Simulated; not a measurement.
We consider rutile ZnF2, described by HSE06 (PAW).

Numerical settings: plane-wave cutoff 500 eV, 6×6×8 k mesh (along the axes of the cell as run), gaussian smearing 0.02 eV, scalar-relativistic PAW data made under PBE.

Cell (relaxed at this level):

ZnF2 has the tetragonal space group P4₂/mnm (No. 136), the rutile structure, Pearson symbol tP6. Lattice parameters: a = 4.7414 Å, b = 4.7414 Å, c = 3.1411 Å, α = 90.00°, β = 90.00°, γ = 90.00°. Zn on 2a has 6 F at 2.039–2.048 Å (octahedral). F on 4f has 3 Zn at 2.039–2.048 Å (trigonal planar). (Neighbours: up to the widest gap in distance over summed covalent radii, below 1.35, at either atom; cation-cation and far metal-metal contacts left out.)

**Question.** Predict the band gap.

**Answer.** 
band gap: 6.11 eV (on the SCF k mesh)

Measured, for comparison: band gap 7.5 ± 0.5 eV (temperature not stated, midpoint of the printed range; as tabulated in Kurzydłowski et al. (2020), arXiv:1912.01850). Computed (rounded) less measured: band gap -1.39 eV.

The program is a code for electronic structure.
